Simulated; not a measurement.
Substrate model: alpha-Al2O3(0001), fully hydroxylated, (sqrt3 x sqrt3)R30 cell, 3 oxygen layers, lowest OH layer fixed; cell 8.3 x 8.3 Å at 120°; about 4 Å thick over the host's atoms, 18 atoms held. Level of theory: PBE-D3(BJ) (plane waves to 420 eV, PAW). Sampling: 1x1x1 k points. The slab states were run without spin polarisation. A thicker slab, a larger cell or a denser mesh can move such energies by a tenth of an eV or more. Energies are static: no zero-point or thermal part. Each state was relaxed from one prepared geometry.

End state of this step: H2O attacks the fragment of SiHCl3 (once exchanged) and HCl forms. Atoms near the product:

```
atom     x (Å)  y (Å)  z (Å)
------  ------  -----  -----
O(1)    -1.648  2.809  6.189
O(4)     0.842  4.173  6.154
O(6)    -1.621  5.443  6.111
O(8)     0.700  6.936  6.192
H(49)   -0.665  2.784  6.125
H(52)    1.176  4.336  7.049
H(54)   -1.599  5.182  7.042
H(56)    0.370  6.937  7.105
Si(a0)  -3.922  3.964  7.944
Cl(a2)  -4.712  5.541  9.020
Cl(a3)  -0.126  5.552  9.169
H(a4)   -4.742  2.796  8.335
O(b0)   -2.350  3.751  8.455
H(b1)   -1.203  4.736  8.974
H(b2)   -1.928  3.249  7.662
```

### Question
What energy does it take to move HCl into the gas, one a cell, with the surface relaxed behind it, and what are its closest contacts before it leaves?

### Answer
0.62 eV. Its closest contacts to the rest of the cell: H(b1)...O(b0) 1.60 Å, H(b1)...H(54) 2.02 Å, H(b1)...H(b2) 2.11 Å.
